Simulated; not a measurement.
CdS: response to strain

The parent structure is CdS in the wurtzite structure (space group P6_3mc, No. 186).

```yaml
crystal:
  lattice:
    - [4.19625, 0.00000, 0.00000]
    - [-2.09812, 3.63406, 0.00000]
    - [0.00000, 0.00000, 6.82952]
  atoms:
    - { symbol: Cd, position: [0.66667, 0.33333, 0.49977] }
    - { symbol: Cd, position: [0.33333, 0.66667, 0.99977] }
    - { symbol: S, position: [0.66667, 0.33333, 0.12323] }
    - { symbol: S, position: [0.33333, 0.66667, 0.62323] }
```

Cartesian axes are those of the cell as printed.

Strains are applied to the cell and any free atomic positions relax; under biaxial strain the out-of-plane vector relaxes too.

The values are results of plane-wave PAW DFT at the PBE level (unnamed code 420 eV), without spin-orbit coupling, not measurements.

Candidates:
(a) biaxial strain −3.00 %, plane normal [001], relaxed out of plane
(b) biaxial strain −1.20 %, plane normal [001], relaxed out of plane
(c) biaxial strain −1.80 %, plane normal [001], relaxed out of plane
(d) biaxial strain −2.40 %, plane normal [001], relaxed out of plane
(e) biaxial strain −0.60 %, plane normal [001], relaxed out of plane

Notes on the quantities. in-plane stress: mean in-plane stress (compression positive).

Question: Order them by in-plane stress, highest first.

Answer: (a) biaxial strain −3.00 %, plane normal [001], relaxed out of plane (+2.8 GPa), (d) biaxial strain −2.40 %, plane normal [001], relaxed out of plane (+2.2 GPa), (c) biaxial strain −1.80 %, plane normal [001], relaxed out of plane (+1.7 GPa), (b) biaxial strain −1.20 %, plane normal [001], relaxed out of plane (+1.1 GPa), (e) biaxial strain −0.60 %, plane normal [001], relaxed out of plane (+0.6 GPa)

No phonon test of stability was made.
